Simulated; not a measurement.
Results of PBEsol (plane waves, PAW) for spinel HgCr₂O₄.

Run with plane-wave cutoff 520 eV, 8×8×8 k mesh, Fermi–Dirac smearing 0.01 eV, spin-polarised with parallel moments, scalar-relativistic PAW data made under PBE.

Properties against volume:

| V (Å³/atom) | P (GPa) | moment (μB per cell of 14 atoms) |
|---|---|---|
| 11.077 | 8.01 | 11.99 |
| 11.307 | 3.79 | 11.99 |
| 11.538 | 0.01 | 11.98 |
| 11.769 | -3.34 | 11.98 |
| 12.000 | -6.34 | 11.97 |

Note: the magnetic order was assumed, not searched for or taken from measurement; functionals without U or exact exchange can leave correlated insulators metallic, so the missing gap need not be real.
